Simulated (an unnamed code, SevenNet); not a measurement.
For MoS2 (R3m, No. 160, 3 atoms in the cell; start mp-1434; the layered 3R polytype), the machine-learned potential SevenNet-0 (trained on PBE and PBE+U data) gives:

```
Property               Result
-------------------  --------
lattice parameter a   3.190 Å
c axis length        21.398 Å
```

What does PBE (unnamed code, PAW) give for the same quantities?


- lattice constant a: 3.185 Å (falls by 0.2 %)
- lattice parameter c: 22.163 Å (goes up by 3.6 %)

Changes are worked out from the printed values.

Unless a cell is named, each level is at its own relaxed cell (SevenNet-0 20.95, PBE 21.63 Å³/atom).

The crystal itself was run without spin with PBE; a magnetic state was not tried in these runs.

Caveats: the layers are held together mainly by dispersion forces, which PBE lacks and SevenNet-0's training data lack too, so c comes out too long and is only loosely fixed (SevenNet-0, PBE); the relaxation could not lower the start's symmetry, so the cell can be a saddle point above a distorted one (SevenNet-0, PBE). The unnamed code's density-functional and Hartree–Fock values are scalar-relativistic unless marked +SOC, with PAW data made under PBE.

A start named mp-… is a Materials Project structure, which need not be a measured phase.
